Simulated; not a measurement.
## Lattice parameter a of rock-salt ZnS (model structure) (like a known high-pressure phase) at several levels of theory

No measured value is used here.

| level (code) | value (Å) |
|---|---|
| LDA | 4.966 |
| PBE | 5.103 |
| PBEsol | 5.018 |
| r²SCAN | 5.062 |

The program's density-functional and Hartree–Fock values are scalar-relativistic unless marked +SOC, with PAW data made under PBE.

A model structure was made by putting elements into a prototype or built by hand; it is no filed structure, need not be a known phase, and can be a saddle point held by its symmetry.

The program is a quantum-chemistry and plane-wave code.
